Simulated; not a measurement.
Take HfN in the rock salt structure (space group Fm-3m, No. 225; a = 4.548 Å; relaxed with 0.1 eV smearing) as the base. Axes: x, y, z lie along the cube axes.

The values are results of PBE (plane waves to 420 eV, PAW, no spin-orbit coupling), not measurements.

Strains are applied to the cell and any free atomic positions relax; under biaxial strain the out-of-plane vector relaxes too.

One change was made to it. Results:

```json
[
 {"quantity": "shortest interatomic distance", "base": "2.274 Å", "after": "2.217 Å"},
 {"quantity": "energy relative to the base (free energy F)", "base": "0 meV/atom", "after": "+32 meV/atom"}
]
```

Question: What was done to the base?
A) biaxial strain −2.50 %, plane normal [001], relaxed out of plane
B) biaxial strain +0.50 %, plane normal [001], relaxed out of plane
C) biaxial strain −1.50 %, plane normal [001], relaxed out of plane

Answer: A, biaxial strain −2.50 %, plane normal [001], relaxed out of plane. For comparison, the energy relative to the base in the other runs: biaxial strain −1.50 %, plane normal [001], relaxed out of plane gives +11 meV/atom; biaxial strain +0.50 %, plane normal [001], relaxed out of plane gives +1.2 meV/atom.

Whether these cells are dynamically stable was not tested. The final runs are not spin-polarised. An odd electron count without spin: HfN.

The program is an electronic-structure code.
